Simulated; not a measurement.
Starting geometry of a relaxation of a model of amorphous In$_{16}$Zn$_{8}$O$_{32}$, as a machine-learned potential (CHGNet) left it. It is a model cell: composition and starting density were chosen by hand, and all elements were melted together.

```
In2ZnO4
1.0
    9.36749     0.00000     0.00000
    0.00000     9.36749     0.00000
    0.00000     0.00000     9.36749
In Zn O
16 8 32
Direct
  0.98895   0.24370   0.52654
  0.45351   0.19800   0.94205
  0.24329   0.32774   0.21620
  0.90433   0.36116   0.16845
  0.67639   0.10774   0.62117
  0.36361   0.56507   0.95402
  0.59324   0.80851   0.10097
  0.62015   0.72469   0.75454
  0.45451   0.76318   0.42695
  0.13559   0.24390   0.84536
  0.81150   0.39190   0.80182
  0.57817   0.39016   0.44870
  0.24947   0.90127   0.73746
  0.33146   0.11992   0.47100
  0.93959   0.72142   0.94947
  0.14524   0.69920   0.26950
  0.00530   0.05110   0.21055
  0.61119   0.15789   0.21478
  0.80044   0.07199   0.93721
  0.30149   0.97114   0.11643
  0.23022   0.47903   0.54992
  0.98952   0.64175   0.62713
  0.76367   0.62265   0.36838
  0.83376   0.88502   0.44779
  0.04516   0.84585   0.12869
  0.35145   0.35170   0.44323
  0.80784   0.15129   0.13403
  0.45768   0.30371   0.14075
  0.22763   0.09210   0.27508
  0.57943   0.60366   0.53142
  0.05121   0.37269   0.34595
  0.06944   0.77373   0.77155
  0.21626   0.54017   0.12035
  0.06573   0.42518   0.66281
  0.64546   0.20005   0.83089
  0.72331   0.44391   0.28471
  0.92215   0.18938   0.80131
  0.90096   0.49779   0.99054
  0.17045   0.12364   0.63321
  0.94795   0.70265   0.42752
  0.56364   0.15539   0.42464
  0.33037   0.36599   0.84650
  0.76516   0.31556   0.58129
  0.81322   0.60949   0.74348
  0.75916   0.86232   0.94195
  0.91966   0.06476   0.40900
  0.24796   0.66623   0.46560
  0.66600   0.80566   0.31583
  0.71592   0.89479   0.62502
  0.39376   0.73336   0.79600
  0.37058   0.79278   0.21235
  0.08311   0.24275   0.07050
  0.27221   0.04992   0.91225
  0.57974   0.61949   0.97964
  0.40206   0.93279   0.56908
  0.51730   0.01928   0.08257
```

Computed with PBE, scalar-relativistic without spin-orbit coupling (plane waves to 420 eV, PAW). Sampling: the zone centre alone; Fermi-Dirac width 0.02 eV; no spin polarisation. The cell is held.

Neighbours within In-In 3.12 Å, In-Zn 2.90 Å, In-O 2.70 Å, Zn-Zn 2.68 Å, Zn-O 2.54 Å, O-O 1.58 Å count as bonded. Two cations that share two anions don't count as bonded, nor two that share one unless they lie closer than In-In 3.04 Å, In-Zn 2.82 Å, Zn-Zn 2.61 Å.

### Question
What does the relaxation do?

### Answer
The energy falls by 4 meV/atom in 16 steps, and the largest force component goes from 0.27 to 0.006 eV/Å. The calculation finished and met its thresholds. Stress components of up to 2.1 GPa stay. Mean coordination at one set of cut-offs (metal atoms count anions alone where O, N, F or Cl are present): In 5.12 to 5.00, Zn 4.00 to 4.12, O 3.56 to 3.53.

### Question
Which 12 atoms move most, and how (Å, apart from the cell's own change and a common shift)?

### Answer

| atom | dx | dy | dz |
|---|---|---|---|
| In11 | 0.39 | 0.18 | -0.13 |
| O35 | -0.20 | -0.34 | -0.10 |
| In6 | 0.21 | -0.28 | 0.17 |
| In13 | 0.15 | -0.28 | 0.07 |
| O50 | 0.11 | -0.24 | 0.06 |
| In10 | -0.01 | -0.27 | 0.03 |
| O34 | -0.16 | 0.17 | -0.12 |
| O39 | -0.11 | 0.22 | -0.07 |
| Zn22 | 0.04 | 0.19 | -0.13 |
| O53 | -0.02 | -0.18 | -0.02 |
| O44 | 0.09 | 0.15 | 0.00 |
| O27 | -0.13 | 0.09 | -0.03 |
